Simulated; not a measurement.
Consider Sc in the hcp (Mg type) structure (space group P6_3/mmc, No. 194; a = 3.275 Å, c = 5.105 Å; relaxed with 0.1 eV smearing). Axes: x lies along a and z along c of the hexagonal cell.

Calculations: PBEsol, no spin-orbit coupling.

Strains are applied to the cell and any free atomic positions relax.

One change was made to it. Results:

The energy rises by 1.2 meV/atom; the pressure (mean of the normal stresses, compression positive) stays 0.0 GPa; the shortest interatomic distance drops by 0.030 Å, from 3.177 Å to 3.147 Å.

**Question.** Which of these changes matches the shifts?
A. tensor shear ε_xz = +0.29 %
B. tensor shear ε_xz = +1.71 %
C. tensor shear ε_xz = +2.00 %
D. tensor shear ε_xz = +0.57 %
E. tensor shear ε_xz = +1.14 %

**Answer.** E, tensor shear ε_xz = +1.14 %. For comparison, the shortest interatomic distance in the other runs: tensor shear ε_xz = +0.29 % gives 3.169 Å; tensor shear ε_xz = +1.71 % gives 3.133 Å; tensor shear ε_xz = +0.57 % gives 3.162 Å; tensor shear ε_xz = +2.00 % gives 3.126 Å.

Stability against distortions was not tested. The final runs are not spin-polarised.
